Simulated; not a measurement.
## Mg₄N₂O (model structure, started from the Ca4P2O type, I4/mmm, No. 139, 7 atoms in the cell)

All values below come from HSE06 (PAW).

Settings: plane-wave cutoff 460 eV, 10×10×10 k mesh, Fermi–Dirac smearing 0.05 eV, scalar-relativistic PAW data made under PBE.

Cell (relaxed with PBEsol):

```yaml
crystal:
  lattice:
    - [-1.88260, 1.88260, 5.65799]
    - [1.88260, -1.88260, 5.65799]
    - [1.88260, 1.88260, -5.65799]
  atoms:
    - { symbol: Mg, position: [0.80986, 0.80986, 0.00000] }
    - { symbol: Mg, position: [0.19014, 0.19014, 0.00000] }
    - { symbol: Mg, position: [0.50000, 0.00000, 0.50000] }
    - { symbol: Mg, position: [0.00000, 0.50000, 0.50000] }
    - { symbol: N, position: [0.63129, 0.63129, 0.00000] }
    - { symbol: N, position: [0.36871, 0.36871, 0.00000] }
    - { symbol: O, position: [0.00000, 0.00000, 0.00000] }
```

```yaml
band_gap: 1.91 eV (on the SCF k mesh) (direct)
```

Note: PBE has no gap here, and a hybrid on a coarse mesh can open a false one; the relaxation could raise the start's symmetry but not lower it, so the cell can be a saddle point; cell and atoms aren't relaxed at this level (largest force component 0.20 eV/Å, pressure -1.7 GPa).

Static lattice: no zero-point or thermal effects.

The result took around 9 core-minutes (rough).

A model structure was made by putting elements into a prototype or built by hand; it is no filed structure, need not be a known phase, and can be a saddle point held by its symmetry.
